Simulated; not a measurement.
Cl on the 1x1 (110) surface of bcc Ta, one in a 1x1 cell, energies for each (7.8 Å²). Energies are against ½ Cl2(g), without zero-point or thermal terms; each row is named by its start.

Calculation: PBE (plane waves to 420 eV, PAW).

Problem. Which site binds most strongly?
A) hollow Ta-Ta-Ta
B) top Ta
C) bridge Ta-Ta (span 2.9 Å)
D) bridge Ta-Ta (span 3.3 Å)

Solution. A, hollow Ta-Ta-Ta. Adsorption energies: hollow Ta-Ta-Ta -2.37 eV; bridge Ta-Ta (span 2.9 Å) -2.06 eV; bridge Ta-Ta (span 3.3 Å) -1.96 eV; top Ta -1.51 eV.
